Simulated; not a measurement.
Response to strain in W2C

Consider W₂C (space group P-3m1, No. 164; a = 3.035 Å, c = 4.656 Å). Axes: x lies along a and z along c of the hexagonal cell.

Strains are applied to the cell and any free atomic positions relax; under biaxial strain the out-of-plane vector relaxes too.

Computed with Kohn–Sham DFT with the PBE-D3(BJ) functional, run with PAW and 420 eV plane waves, no SOC.

Notes on the quantities. pressure: mean of the normal stresses, compression positive.

```csv
change,pressure,shortest interatomic distance,space group
base,0.0 GPa,2.117 Å,P-3m1 (No. 164)
"biaxial strain −0.90 %, plane normal [001], relaxed out of plane",2.5 GPa,2.114 Å,P-3m1 (No. 164)
"biaxial strain −0.80 %, plane normal [001], relaxed out of plane",2.2 GPa,2.115 Å,P-3m1 (No. 164)
"biaxial strain +0.64 %, plane normal [001], relaxed out of plane",-1.9 GPa,2.120 Å,P-3m1 (No. 164)
"biaxial strain +1.25 %, plane normal [001], relaxed out of plane",-3.6 GPa,2.123 Å,P-3m1 (No. 164)
"biaxial strain +3.42 %, plane normal [001], relaxed out of plane",-10.1 GPa,2.139 Å,P-3m1 (No. 164)
isotropic strain +1.75 %,-15.4 GPa,2.146 Å,P-3m1 (No. 164)
isotropic strain +2.38 %,-20.0 GPa,2.155 Å,P-3m1 (No. 164)
uniaxial strain ε_xx = +0.46 %,-1.4 GPa,2.117 Å,C2/m (No. 12)
uniaxial strain ε_yy = +1.39 %,-4.2 GPa,2.121 Å,C2/m (No. 12)
```

Without a gap, meshes like the base's 18×18×10 leave anisotropic stresses uncertain by several tenths of a GPa, and small strain energies with them. Stability against distortions was not tested. All final runs are without spin polarisation.
